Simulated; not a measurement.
Functionals compared on OH on monolayer 1H WS2, one in a 3x3 cell, started at the site 'over W at depth 1.6 Å', in the program (plane waves, PAW). The structure was relaxed with PBE; the other rows are single points on it, each with its references at the same level. Cutoff 420 eV (500 eV for r2SCAN). The points keep PBE's geometry, so the relaxation of a polaron and the settling of charge on one site are left out.

Slab: 29 atoms; k 2x2x1, smearing 0.01 eV, dipole-corrected; 1 atoms held, the rest relaxed; no symmetry held; spin-polarised, ending with about 1.0 μB a cell; orders that need a larger cell were not tried, no spin-orbit, no U, no dispersion correction. At the end it is bonded to S. In PBE it is, or lies within 0.03 eV of, the lowest of the starts that converged. These notes are the PBE run's. r2SCAN: The program's check for a lower electronic state was not made. Adsorption energies are against H2O(g) − ½ H2(g). A negative adsorption energy means that the adsorbate is more stable on the surface than in its reference.

```tsv
functional	adsorption energy (eV)	magnetic moment of the cell (μB)	rough cost of the single point
PBE	2.59	1.00	–
RPBE	2.67	1.00	about 2.8 core-minutes (a rough figure)
r2SCAN	?	1.00	around 5 core-minutes (rough)
```

Q: Some entries are withheld; supply them.

A: 
- r2SCAN, adsorption energy (eV): 2.62

The program is a code for electronic structure.
